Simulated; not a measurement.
**(Si,Ge): Ge3Si**

A 16-atom cell of (Si,Ge) started in the diamond structure, site fractions Si 0.250, Ge 0.750, short-range order 0.00 in the first shell of the mixed sites (0 is random, a negative value favours unlike neighbours), space group Imm2 at the end, an ordered arrangement that its symmetry holds.

The mixing enthalpy is taken against the end members in the diamond type, relaxed in the same cell and mesh.

Method: PBE (plane waves to 420 eV, PAW). No spin–orbit coupling; PBE gaps are too small against experiment. Its k-point mesh 4×4×4, Fermi–Dirac width 0.01 eV.

```
Item                                                                                              Result
----------------------------------------------------------  --------------------------------------------
volume per atom                                                                                 22.85 Å³
Ge–Ge bonds                                                 2.476 Å on average, from 2.458 to 2.491 (18)
Ge–Si bonds                                                 2.439 Å on average, from 2.424 to 2.459 (12)
Si–Si bonds                                                  2.404 Å on average, from 2.404 to 2.404 (2)
mixing enthalpy per site of the mixed sublattice                                                  15 meV
departure of the mean lattice parameter from Vegard's line                                        -0.2 %
PBE gap over the mesh and listed points off it                                                   0.14 eV
```

```xyz
16
Lattice="-0.0004 5.6759 5.6754 5.6751 0.0000 5.6751 5.6754 5.6759 -0.0004" Properties=species:S:1:pos:R:3 pbc="T T T"
Ge     0.0005     0.0374     0.0005
Ge     2.8177     2.8186     0.0198
Ge     2.8370     0.0374     2.8370
Si     5.6564     2.8212     2.8562
Ge     0.0198     2.8186     2.8177
Ge     2.8374     5.6740     2.8374
Si     2.8562     2.8212     5.6564
Ge     5.6752     5.6740     5.6752
Si     1.4188     1.4173     1.4188
Ge     4.2757     4.2388     1.4384
Si     4.2563     1.4578     4.2563
Ge     7.0743     4.2388     4.2369
Ge     1.4384     4.2388     4.2757
Ge     4.2563     7.0943     4.2563
Ge     4.2369     4.2388     7.0743
Ge     7.0938     7.1323     7.0938
```
